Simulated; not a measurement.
Starting geometry of a relaxation of a model of amorphous Hf₉Al₂₄O₅₄, as a machine-learned potential (CHGNet) and a short ab initio anneal left it, thermal displacements included (the thermostat lags, so the frame can be far hotter than the set 300 K). It is a model cell: composition and starting density were chosen by hand, and all elements were melted together.

```
CELL_PARAMETERS angstrom
      9.93795     0.00000     0.00000
      0.00000     9.93795     0.00000
      0.00000     0.00000     9.93795
ATOMIC_POSITIONS crystal
  Hf 0.90331 0.77048 0.66558
  Hf 0.09267 0.70492 0.25805
  Hf 0.91414 0.20143 0.29215
  Hf 0.41691 0.44426 0.18390
  Hf 0.67856 0.24248 0.73703
  Hf 0.54789 0.99321 0.20752
  Hf 0.27551 0.16322 0.35474
  Hf 0.61366 0.95208 0.57519
  Hf 0.62578 0.30600 0.37910
  Al 0.79021 0.27901 0.03338
  Al 0.43139 0.70195 0.35810
  Al 0.05839 0.00544 0.79994
  Al 0.04039 0.55469 0.95204
  Al 0.61220 0.49381 0.94713
  Al 0.18280 0.58596 0.71333
  Al 0.30636 0.68701 0.00309
  Al 0.31098 0.96167 0.98687
  Al 0.42209 0.25273 0.95390
  Al 0.12356 0.30698 0.78479
  Al 0.02412 0.95479 0.05766
  Al 0.75846 0.96497 0.89738
  Al 0.82329 0.56176 0.16187
  Al 0.93581 0.10937 0.57869
  Al 0.95558 0.41422 0.51653
  Al 0.16990 0.85512 0.49944
  Al 0.58938 0.74545 0.04556
  Al 0.25942 0.45336 0.48025
  Al 0.33174 0.07326 0.69665
  Al 0.70017 0.63576 0.44753
  Al 0.10257 0.25103 0.05786
  Al 0.80091 0.50791 0.76767
  Al 0.86442 0.86261 0.35660
  Al 0.48965 0.45779 0.68974
  O  0.13892 0.08544 0.98410
  O  0.27190 0.77859 0.37658
  O  0.02920 0.23304 0.47205
  O  0.45842 0.58118 0.01483
  O  0.77271 0.40605 0.91419
  O  0.31651 0.27308 0.50657
  O  0.01469 0.80111 0.41787
  O  0.95489 0.91556 0.89594
  O  0.57205 0.35787 0.55724
  O  0.82700 0.35886 0.39765
  O  0.39461 0.52274 0.38822
  O  0.93341 0.62048 0.81340
  O  0.28775 0.24751 0.79042
  O  0.87932 0.36826 0.14600
  O  0.83518 0.34353 0.66381
  O  0.82017 0.66481 0.31540
  O  0.08413 0.44422 0.66573
  O  0.98687 0.59510 0.11292
  O  0.26224 0.59783 0.16385
  O  0.78461 0.80463 0.50775
  O  0.08299 0.51438 0.40178
  O  0.32423 0.51211 0.63842
  O  0.00604 0.94772 0.63674
  O  0.56068 0.34245 0.03946
  O  0.43729 0.08461 0.00659
  O  0.75994 0.10120 0.60608
  O  0.50774 0.34293 0.81665
  O  0.02302 0.16224 0.73332
  O  0.11749 0.22392 0.23260
  O  0.43093 0.80953 0.96778
  O  0.85216 0.03975 0.41149
  O  0.68794 0.17272 0.21114
  O  0.91192 0.14764 0.07805
  O  0.29229 0.31013 0.06671
  O  0.66343 0.92044 0.03610
  O  0.71481 0.63494 0.04623
  O  0.12435 0.72863 0.62446
  O  0.63754 0.48295 0.27103
  O  0.34496 0.02335 0.24058
  O  0.72927 0.14123 0.90328
  O  0.81130 0.57133 0.57953
  O  0.51143 0.78725 0.21861
  O  0.24235 0.95801 0.78590
  O  0.73094 0.85115 0.75711
  O  0.43963 0.27190 0.27389
  O  0.16312 0.82737 0.06272
  O  0.62561 0.55919 0.77043
  O  0.54926 0.73225 0.49396
  O  0.93075 0.88648 0.18589
  O  0.58409 0.98957 0.38561
  O  0.49931 0.07921 0.68466
  O  0.19155 0.62024 0.88772
  O  0.26928 0.99906 0.53088
  O  0.05888 0.37729 0.94664
```

Method: PBE, scalar-relativistic without spin-orbit coupling (plane waves to 420 eV, PAW). Sampling: the zone centre alone; Fermi-Dirac width 0.02 eV; no spin polarisation. The cell may change its shape at fixed volume.

Cut-offs for bonds: Hf-Hf 3.34 Å, Hf-Al 3.00 Å, Hf-O 2.56 Å, Al-Al 2.66 Å, Al-O 2.50 Å, O-O 1.58 Å. Two cations that share two anions don't count as bonded, nor two that share one unless they lie closer than Hf-Hf 3.25 Å, Hf-Al 2.92 Å, Al-Al 2.59 Å.

Question: What does the relaxation do?

Answer: The energy falls by 150 meV/atom in 11 steps, and the largest force component goes from 5.96 to 0.025 eV/Å. The calculation finished and met its thresholds. Stress components of up to 0.7 GPa stay. Mean coordination at one set of cut-offs (metal atoms count anions alone where O, N, F or Cl are present): Hf 6.11 to 6.22, Al 4.79 to 4.83, O 3.15 to 3.19.

Question: Which 6 atoms move most, and how (Å, apart from the cell's own change and a common shift)?

Answer: 
```tsv
atom	dx	dy	dz
O82	0.84	-0.31	0.22
O47	-0.85	0.19	0.26
O71	-0.07	0.53	0.47
O79	0.43	0.11	-0.55
Al28	-0.06	0.51	-0.39
O64	0.54	-0.04	-0.30
```
